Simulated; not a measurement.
An input (r2SCAN+rVV10, without spin-orbit coupling):

Input:
```yaml
crystal:
  lattice:
    - [3.0763638527, 0, 0]
    - [-1.5381819263, 2.6642092477, 0]
    - [0, 0, 12.9003767816]
  atoms:
    - { symbol: Sn, position: [0.3333333333, 0.6666666667, 0.25] }
    - { symbol: Sn, position: [0.6666666667, 0.3333333333, 0.75] }
    - { symbol: Mo, position: [0.3333333333, 0.6666666667, 0.5738169813] }
    - { symbol: Mo, position: [0.6666666667, 0.3333333333, 0.0738169813] }
    - { symbol: Mo, position: [0.6666666667, 0.3333333333, 0.4261830187] }
    - { symbol: Mo, position: [0.3333333333, 0.6666666667, 0.9261830187] }
basis: { ecutwfc: 500, ecutrho_ratio: 4, xc_grid: 4, fft_grid_basis: typed }
kpoints: { mp_grid: { grid: [17, 17, 4] } }
hamiltonian:
  xc: r2scan
  dispersion: rvv10
  pseudopotentials: { kind: paw }
scf: { occupations: { method: fermi_dirac, width: 0.05 }, convergence: { dr2_threshold: 0.0000000006 } }
output: { forces: true, stress: true }
checkpoint: { write: state.ck, write_every: 1000 }
```

**Question.** Which set-up lines will the program print for symmetry, k-points, plane waves at Γ and bands?

**Answer.** Space group P63/mmc (ITA 194) with 24 operations, k-points 99 of 1156, 2699 plane waves at Γ, 48 bands.

A substituted structure can be a hypothetical phase: it was relaxed in the symmetry of its start and not tested for stability. Run without spin polarisation: SnMo2.
